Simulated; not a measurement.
# A computed series for Cs2AgBiBr6: response to strain

Base system: Cs2AgBiBr6 (space group Fm-3m, No. 225; a = 11.479 Å). Axes: x, y, z lie along the cube axes.

Strains are applied to the cell and any free atomic positions relax.

Calculations: PBE/PAW, scalar-relativistic without spin-orbit coupling.

Notes on the quantities. pressure: mean of the normal stresses, compression positive; energy relative to the base: free energy F.

```csv
case,pressure,smallest direct gap,energy relative to the base
base,-0.01 GPa,2.30 eV,0 meV/atom
tensor shear ε_xy = +0.80 %,-0.01 GPa,[?],+0.2 meV/atom
tensor shear ε_xy = +0.40 %,-0.01 GPa,2.30 eV,+0.1 meV/atom
tensor shear ε_xy = +2.00 %,0.00 GPa,2.26 eV,[?]
tensor shear ε_xy = +1.60 %,0.00 GPa,2.27 eV,+0.8 meV/atom
tensor shear ε_xy = +1.20 %,-0.01 GPa,2.28 eV,[?]
```

Question: What belongs in the blanks?

Answer: 
- tensor shear ε_xy = +0.80 %, smallest direct gap: 2.29 eV
- tensor shear ε_xy = +2.00 %, energy relative to the base: +1.3 meV/atom
- tensor shear ε_xy = +1.20 %, energy relative to the base: +0.4 meV/atom

With Bi present, leaving out spin-orbit coupling can change the band edges. No phonon test of stability was made.
